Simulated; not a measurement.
Consider the following.

```xyz
4
Lattice="3.8681 0.0000 0.0000 0.0000 3.8681 0.0000 0.0000 0.0000 4.8582" Properties=species:S:1:pos:R:3 pbc="T T T"
Sn     1.9341     0.0000     1.1267
Sn     0.0000     1.9341     3.7314
O      0.0000     0.0000     0.0000
O      1.9341     1.9341     0.0000
```

No spin polarisation.

The values are results of r2SCAN+rVV10/PAW, spin-orbit coupling left out, not measurements. Settings: 9×9×7 k-points, 0.05 eV Fermi–Dirac smearing.

### Question
Predict the band gap, pressure, space group and gap character.

### Answer
The band gap comes out as 0.54 eV and the pressure is -2.9 GPa: the cell is held stretched by about 2 % along each axis from its relaxed size, at which the same method gives a gap of only 0.01 eV. The space group is P4/nmm (No. 129) and the gap character is indirect, M–Γ (87 % along) → M.

Gaps are Kohn–Sham eigenvalue differences; semilocal functionals usually give less than the measured gap. Relaxations can't break the symmetry they start with, and stability was not tested.
